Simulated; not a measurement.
Output of an unnamed-code run (abridged):

```
WARN the atoms were moved onto the symmetric positions of the space group found under crystal.symmetry.tolerance 1.0e-5 (fractional …
WARN basis.ecutwfc = 420 eV, the default
Pseudopotentials: kind: paw
Pseudopotential: Mo, paw, valence charge 14
Pseudopotential: Ru, paw, valence charge 16
Crystal: 2 atoms, lattice volume = 30.678 Å³
Basis set: ecut = 420 eV, 603 PW (Γ)
Bands: 19, of which v1, the nominal top of the filled ones, is band 15 counted from 1 (14 counted from 0)
Symmetry: 12 space group operations
Space group: P-6m2 (ITA 187), of the structure as read, at distance tolerance 3.1e-5 Å
k-points: 84 of 1183 (time reversal used)
PAW frozen core: Mo, regenerated for the run's functional, and the local potential with it
PAW frozen core: Ru, regenerated for the run's functional, and the local potential with it
Initial density: superposition of atomic densities (chi_scale 0.1, normalization cell, long waves kept (reshape's long-wave potential 0.00 eV rms))
Initial wavefunctions: pseudopotential atomic-orbital guess
Eigensolver: davidson
Functional: x = slater, c = lda
SCF iter   1: F=—  HF=-10602.463526 eV  |F-HF|=—  |Δ(HF+E_count)|=         —  Δρ=1.23e-1  dr2=4.99e0  ethr=3.10e-3  ⟨swp⟩=4.4  Hψ=6357  notcnv=0
all-band conjugate gradients solve this SCF's bands
preconditioner: auto → none
SCF iter   2: F=—  HF=-10601.322557 eV  |F-HF|=—  |Δ(HF+E_count)|=    1.14e0  Δρ=6.44e-2  dr2=1.36e0  ethr=3.10e-3  ⟨swp⟩=2.3  Hψ=3325  notcnv=0
SCF iter   3: F=—  HF=-10600.916114 eV  |F-HF|=—  |Δ(HF+E_count)|=   4.06e-1  Δρ=4.38e-3  dr2=8.30e-3  ethr=3.10e-3  ⟨swp⟩=2.0  Hψ=2523  notcnv=0
SCF iter   4: F=—  HF=-10600.916802 eV  |F-HF|=—  |Δ(HF+E_count)|=   6.88e-4  Δρ=2.06e-3  dr2=1.83e-3  ethr=2.77e-5  ⟨swp⟩=2.6  Hψ=3348  notcnv=0
SCF iter   5: F=—  HF=-10600.916261 eV  |F-HF|=—  |Δ(HF+E_count)|=   5.41e-4  Δρ=2.76e-4  dr2=1.48e-5  ethr=6.09e-6  ⟨swp⟩=2.1  Hψ=2616  notcnv=0
SCF iter   6: F=—  HF=-10600.916265 eV  |F-HF|=—  |Δ(HF+E_count)|=   3.43e-6  Δρ=7.20e-5  dr2=8.43e-7  ethr=4.94e-8  ⟨swp⟩=2.0  Hψ=2879  notcnv=0
SCF iter   7: F=—  HF=-10600.916265 eV  |F-HF|=—  |Δ(HF+E_count)|=   5.87e-7  Δρ=2.84e-5  dr2=1.65e-7  ethr=3.33e-10  ⟨swp⟩=4.9  Hψ=7003  notcnv=0
SCF iter   8: F=-10600.916265 eV  HF=-10600.916265 eV  |F-HF|=1.48e-8  |Δ(HF+E_count)|=   3.91e-8  Δρ=6.75e-6  dr2=1.97e-8  ethr=3.33e-10  ⟨swp⟩=4.1  Hψ=5563  notcnv=0
SCF 1 converged in 8 iterations: F = -10600.916265 eV  dr2 = 1.97e-8
SCF converged after 8 iterations
Free energy (F): -10600.916265 eV
Harris-Foulkes:  -10600.916265 eV  (|F-HF|=1.48e-8)
Internal energy: -10600.846500 eV  (E = F + TS)
E sigma→0 (E₀):  -10600.881383 eV
Entropy (-TS):   -0.069765 eV (-34.883 meV/atom)
Fermi energy:    20.205232 eV
--- Per-component energies (eV) ---
  E_band       = -156.816589
  E_kinetic    = 879.055711
  E_local      = -2187.946823  (includes V_loc(G=0)·N_el)
  E_nonlocal   = 571.737669
  E_hartree    = 732.258844
  E_xc         = -342.959278
  E_vxc        = -432.169813  (∫ρ·V_xc dr)
  E_paw        = -6481.521036  (= ΣΔE_a)
  E_vpaw       = -452.006406  (= ΣTr[D̂ρ^β])
  E_aug_tail   = 0.000607  (compensation charges beyond the density's cutoff)
  E_ewald      = -3772.516695
  E_core_change = 1.044500  (= ΣΔE_core)
  E_smearing   = -0.069765  (= −TS)
  E_closure    = 0.000000  (closes the sum)
  Σ components = -10600.916265   (vs F -10600.916265, Δ=0.00e0)
--- Forces (eV/Å), atoms counted from 1 ---
  atom   1  Mo     0.00000000     0.00000000     0.00000000
  atom   2  Ru     0.00000000     0.00000000     0.00000000
  max |Σ_I F_I| component: 5.78e-18 eV/Å
--- Stress (GPa, compression-positive) ---
      -22.152714       0.000000       0.000000
        0.000000     -22.152714       0.000000
        0.000000       0.000000     -23.823051
  P = ⅓ Tr σ = -22.7095 GPa (-227.095 kbar)
  The stress holds the Pulay correction. Without it, at fixed plane waves, as pw.x and ABINIT print it: P = -22.8340 GPa
--- Band table (eV; the first three rows and the last of 84) ---
  k-point 0: bands = ["-52.1292", "-40.4544", "-22.1523", "-21.8952", "-21.8952", "-14.5848", "-13.9563", "-13.9563", "13.1544", "15.1757", "18.4374", "18.4374", "18.8443", "19.8291", "19.8291", "19.8647", "19.8647", "21.7333", "22.9527"]
  k-point 1: bands = ["-52.1291", "-40.4548", "-22.1466", "-21.8951", "-21.8951", "-14.5960", "-13.9565", "-13.9565", "13.3640", "15.2295", "18.3808", "18.3808", "18.7304", "19.4908", "19.4908", "20.3059", "20.3059", "21.1302", "22.9611"]
  k-point 2: bands = ["-52.1290", "-40.4557", "-22.1339", "-21.8949", "-21.8949", "-14.6213", "-13.9570", "-13.9570", "13.9417", "15.3330", "18.2924", "18.2924", "18.4431", "19.1827", "19.1827", "19.9003", "20.8602", "20.8602", "22.9212"]
  k-point 83: bands = ["-52.0520", "-40.2697", "-22.3028", "-22.2229", "-22.0502", "-14.7795", "-14.6223", "-14.4336", "16.4866", "16.5712", "17.1685", "17.3307", "18.1286", "18.9810", "20.0789", "20.4700", "22.2023", "23.1920", "27.6236"]
```

The structure:

```
CELL_PARAMETERS angstrom
      2.80380     0.00000     0.00000
     -1.40190     2.42816     0.00000
      0.00000     0.00000     4.50612
ATOMIC_POSITIONS crystal
  Mo 0.66667 0.33333 0.00000
  Ru 0.33333 0.66667 0.50000
```

Task: Write an input that gives this output.

Result: Other spellings and defaults could give the same log, and not every line can be read from it. The input that was run (DFT, LDA (PW92), plane waves, PAW files made with PBE):

Unnamed-code input:
```yaml
# MoRu
crystal:
  lattice:
    - [2.80379500, 0.00000000, 0.00000000]
    - [-1.40189800, 2.42815800, 0.00000000]
    - [0.00000000, 0.00000000, 4.50611500]
  atoms:
    - { symbol: Mo, position: [0.66666700, 0.33333300, 0.00000000] }
    - { symbol: Ru, position: [0.33333300, 0.66666700, 0.50000000] }
kpoints:
  mp_grid:
    grid: [13, 13, 7]
hamiltonian:
  xc: lda
  pseudopotentials:
    paw: { folder: ./paw }
    kind: paw
scf:
  occupations:
    method: fermi_dirac
    width: 0.1
output:
  forces: true
  eigenvalues: true
  stress: true
```

The starting cell comes from a database of computed structures (which also holds hypothetical and non-ambient phases and stackings), without a prior relaxation at this level. Its lattice was rescaled by a random factor within 2.5 % of one. Spin polarisation is off. With a pressure of about -23 GPa the cell is away from its equilibrium volume at this level. The unnamed code's pressure includes its estimate of the finite-basis (Pulay) stress.

The unnamed code is a quantum-chemistry and plane-wave program.
